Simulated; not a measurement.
## A computed series for NaF: response to strain

The reference is NaF in the rock salt structure (space group Fm-3m, No. 225; a = 4.702 Å). Axes: x, y, z lie along the cube axes.

Strains are applied to the cell and any free atomic positions relax; under biaxial strain the out-of-plane vector relaxes too; under stress the whole cell relaxes.

The values are results of PBE, PAW, 420 eV (no spin-orbit coupling), not measurements.

Notes on the quantities. pressure: mean of the normal stresses, compression positive.

```csv
variant,space group,pressure,volume per atom,electron mass,band gap
base,Fm-3m (No. 225),-0.01 GPa,12.99 Å³,0.56 mₑ (at Γ),6.09 eV
"biaxial strain +0.70 %, plane normal [001], relaxed out of plane",I4/mmm (No. 139),-0.45 GPa,13.13 Å³,0.57 mₑ (at Γ),6.03 eV
"biaxial strain +0.94 %, plane normal [001], relaxed out of plane",I4/mmm (No. 139),-0.60 GPa,13.17 Å³,0.57 mₑ (at Γ),6.01 eV
"biaxial strain +1.36 %, plane normal [001], relaxed out of plane",I4/mmm (No. 139),-0.84 GPa,13.26 Å³,0.57 mₑ (at Γ),5.98 eV
"biaxial strain +0.40 %, plane normal [111], relaxed out of plane",R-3m (No. 166),-0.24 GPa,13.06 Å³,0.57 mₑ (at Γ),6.05 eV
isotropic strain −4.87 %,Fm-3m (No. 225),[?],11.18 Å³,0.56 mₑ (at Γ),[?]
isotropic strain −1.58 %,Fm-3m (No. 225),2.37 GPa,12.38 Å³,0.56 mₑ (at Γ),6.34 eV
uniaxial strain ε_zz = +2.15 %,I4/mmm (No. 139),-0.87 GPa,13.27 Å³,0.57 mₑ (at Γ),5.98 eV
tensor shear ε_xy = −1.60 %,Immm (No. 71),-0.01 GPa,12.99 Å³,0.56 mₑ (at Γ),6.04 eV
"uniaxial stress, 5 GPa compression along z",I4/mmm (No. 139),–,12.65 Å³,–,6.22 eV
```

What belongs in the blanks?


- isotropic strain −4.87 %, pressure: 9.41 GPa
- isotropic strain −4.87 %, band gap: 6.93 eV

Effective masses come from finite differences of ±0.01 Å⁻¹. Beyond what the load breaks, stability against distortions was not tested.
